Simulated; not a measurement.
TeO2 (within 0.1 Å of P4₁2₁2, No. 92, 12 atoms in the cell; start mp-561224) was calculated with PBEsol (plane waves, PAW).

Settings: plane-wave cutoff 520 eV, 8×8×6 k mesh (along the axes of the cell as run), Fermi–Dirac smearing 0.01 eV, scalar-relativistic PAW data made under PBE.

Cell (relaxed at this level):

```cif
data_O8Te4
_chemical_formula_sum 'Te4 O8'
_space_group_name_H-M_alt 'P41212'
_space_group_IT_number 92
_space_group_name_Hall 'P 4abw 2nw'
_cell_length_a 4.83761
_cell_length_b 4.83761
_cell_length_c 7.46953
_cell_angle_alpha 90.000
_cell_angle_beta 90.000
_cell_angle_gamma 90.000
loop_
_atom_site_label
_atom_site_type_symbol
_atom_site_symmetry_multiplicity
_atom_site_Wyckoff_symbol
_atom_site_fract_x
_atom_site_fract_y
_atom_site_fract_z
_atom_site_occupancy
Te1 Te 4 a 0.02079 0.02079 0.00000 1
O1 O 8 b 0.14164 0.25030 0.19272 1
```

**Question.** Estimate the band gap, smallest direct gap on the k points sampled and direct gap at Γ that the calculation returns.

**Answer.** 
* **band gap**: 2.88 eV
* **smallest direct gap on the k points sampled**: 2.97 eV
* **direct gap at Γ**: 3.50 eV

Spin–orbit coupling is not included.

A start named mp-… is a Materials Project structure, which need not be a measured phase.
